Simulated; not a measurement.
Cell and atoms of alpha cristobalite, Si vacancy: The frame is taken from a snapshot of dynamics held at 550 K (mean kinetic temperature of the stretch 532 K), run with the CHGNet potential and a short-range wall. The name is that of the starting crystal, which the dynamics can distort; the cell is held at a set size, which can lie a per cent or two off the relaxed lattice, and any defect was built in by hand and is neutral. The stretch lasted under a few ps.

```
CELL_PARAMETERS angstrom
     10.07200     0.00000     0.00000
      0.00000    10.07200     0.00000
      0.00000     0.00000     7.03309
ATOMIC_POSITIONS crystal
  Si 0.37599 0.10818 0.74445
  Si 0.09055 0.41901 0.24756
  Si 0.33861 0.37424 0.50335
  Si 0.13654 0.15961 0.01032
  O  0.28553 0.13162 0.93277
  O  0.33174 0.21646 0.56566
  O  0.18787 0.41006 0.42850
  O  0.38412 0.45968 0.67812
  O  0.08343 0.04638 0.15852
  O  0.03354 0.15007 0.81991
  O  0.12449 0.30607 0.09852
  O  0.43644 0.38876 0.32251
  Si 0.40726 0.60934 0.76909
  Si 0.09585 0.89557 0.21102
  Si 0.35832 0.84894 0.48464
  O  0.32950 0.62681 0.97691
  O  0.37303 0.70260 0.59091
  O  0.21733 0.86235 0.36866
  O  0.35838 0.96088 0.66378
  O  0.08167 0.56988 0.14587
  O  0.07466 0.54407 0.82607
  O  0.12031 0.80857 0.99921
  O  0.48256 0.87731 0.35473
  Si 0.89919 0.10907 0.72441
  Si 0.58795 0.39049 0.25483
  Si 0.83902 0.35497 0.49762
  Si 0.63141 0.13838 0.97542
  O  0.77634 0.13520 0.87567
  O  0.86481 0.19592 0.53677
  O  0.67855 0.36892 0.45398
  O  0.87486 0.43748 0.68765
  O  0.60958 0.03528 0.15996
  O  0.53305 0.11060 0.79683
  O  0.61479 0.28733 0.08302
  O  0.93369 0.40998 0.32851
  Si 0.91459 0.58513 0.77490
  Si 0.63101 0.88869 0.27412
  Si 0.88811 0.84459 0.51490
  Si 0.67043 0.63424 0.01744
  O  0.81605 0.62926 0.94454
  O  0.87706 0.69413 0.60667
  O  0.73096 0.88267 0.45231
  O  0.92749 0.95854 0.66260
  O  0.64937 0.52787 0.18041
  O  0.56228 0.61661 0.84918
  O  0.66493 0.78600 0.11857
  O  0.96619 0.84533 0.31907
```

Calculation: PBE, scalar-relativistic without spin-orbit coupling (plane waves to 420 eV, PAW). Sampling: a 2×2×3 Γ-centred mesh; Fermi-Dirac width 0.01 eV; collinear spin, started from moments on atoms next to the defect (it ended at a net 4.0 μB; no other start was tried, so the spin state can be metastable).

Q: What static pressure (without the ions' kinetic part) does the frame have on this sampling and cutoff?

A: -0.29 GPa

Q: Give the DFT forces beside those of the CHGNet potential, and the mean absolute difference of the components.

A: 
```
atom     Fx     Fy     Fz  Fx CHGNet  Fy CHGNet  Fz CHGNet
----  -----  -----  -----  ---------  ---------  ---------
Si1   -0.35   0.87  -2.03      -0.37       0.88      -2.02
Si2   -1.78   1.24   0.83      -1.84       1.27       1.13
Si3   -0.99  -1.90  -0.68      -1.37      -1.73      -0.78
Si4   -1.42  -0.18  -2.39      -1.48      -0.12      -2.15
O5    -0.19   0.18   0.49      -0.11       0.15       0.39
O6     0.72  -0.77   1.57       0.82      -0.91       1.67
O7     0.47   0.37   0.24       0.61       0.18       0.19
O8     0.53   1.27   1.63       0.63       1.37       1.64
O9     0.32   1.94  -0.41       0.35       2.27      -0.32
O10    2.84   1.10   2.33       2.86       1.04       2.41
O11    0.27  -0.91  -0.54       0.29      -1.03      -0.57
O12   -0.28   0.30  -0.45      -0.16       0.23      -0.45
Si13   0.03  -1.14   0.72       0.25      -1.00       0.68
Si14   2.47  -3.53   0.10       2.37      -3.52      -0.18
Si15  -1.17   0.90   1.87      -1.22       0.68       1.85
O16    0.19   0.16  -0.46      -0.36       0.22      -0.41
O17   -0.23   1.18  -0.56      -0.10       1.24      -0.49
O18    0.00   0.14  -0.58       0.05       0.27      -0.53
O19   -0.73  -1.55  -1.30      -0.69      -1.63      -1.44
O20    0.35  -0.27  -0.16       0.35      -0.02      -0.28
O21   -0.97   0.87   0.34      -0.64       0.95       0.28
O22   -0.29   1.10   1.28      -0.10       0.74       1.41
O23   -0.41  -0.61  -0.05      -0.43      -0.62       0.05
Si24  -1.88   0.64   0.39      -1.71       0.65       0.25
Si25   1.71  -0.89   0.94       1.61      -0.71       1.06
Si26  -0.90  -0.63  -0.18      -0.64      -0.32      -0.13
Si27   0.34   0.15   2.22       0.40       0.24       2.08
O28    0.73  -0.57   0.00       0.55      -0.59       0.06
O29    0.28   0.53  -0.41       0.17       0.40      -0.34
O30    0.28  -0.25  -0.87       0.16      -0.30      -0.91
O31   -0.21   0.80   0.92      -0.38       0.79       0.76
O32    1.08   0.09  -0.81       1.10       0.19      -0.89
O33   -0.31   0.86   0.59      -0.37       0.91       0.64
O34   -0.15  -1.24  -0.91      -0.18      -1.41      -0.93
O35    1.04  -0.39  -0.82       0.94      -0.53      -0.68
Si36   0.28  -0.53  -1.04       0.40      -0.84      -1.00
Si37  -0.82   3.17   0.14      -0.78       3.12       0.35
Si38  -3.16  -0.77   0.19      -3.01      -1.03       0.34
Si39  -1.64   2.36   1.39      -1.46       2.22       1.22
O40    2.51  -0.64  -0.79       2.36      -0.54      -0.93
O41    1.28   0.47   0.09       1.12       0.60       0.14
O42    0.97  -0.04   0.40       0.89       0.04       0.35
O43    0.21  -1.00   0.15       0.09      -0.94       0.07
O44   -0.63   0.27   0.42      -0.67       0.28       0.36
O45   -0.72   0.28  -0.76      -0.63       0.23      -0.93
O46    0.30  -3.22  -2.54       0.24      -3.18      -2.50
O47    0.04  -0.23  -0.50       0.07      -0.14      -0.53
```
(forces in eV/Å)
Mean absolute difference 0.107 eV/Å against an r.m.s. DFT component of 1.13 eV/Å.
